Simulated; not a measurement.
Consider Cs$_{2}$AgBiBr$_{6}$ (space group Fm-3m, No. 225; a = 11.479 Å). Axes: x, y, z lie along the cube axes.

Level of theory: Kohn–Sham DFT with the PBE functional, run with PAW and 420 eV plane waves, spin-orbit coupling left out.

Base values:

| Item | Result |
|---|---|
| Electron mass | 0.35 mₑ along k, 0.26 mₑ across (at L) |

One thing is altered: a pure shear with ε_xy = ε_yx = 0.0160; the atoms relax in the strained cell.

Estimate the effect on the largest internal atomic displacement.

The largest internal atomic displacement amounts to 0.016 Å.

Predict the new electron mass.

The electron mass stays 0.35 mₑ along k, 0.26 mₑ across (at L).

What does the calculation give for the stress after the change?

The stress (xx, yy, zz, yz, xz, xy; compression positive) amounts to (0.00, 0.00, -0.01, 0.00, 0.00, -0.21) GPa.

With Bi present, leaving out spin-orbit coupling can change the band edges. The levels and masses belong to the bands next to the band gap. Effective masses come from finite differences of ±0.01 Å⁻¹. Along k means along the line from Γ to the band edge. Whether these cells are dynamically stable was not tested.
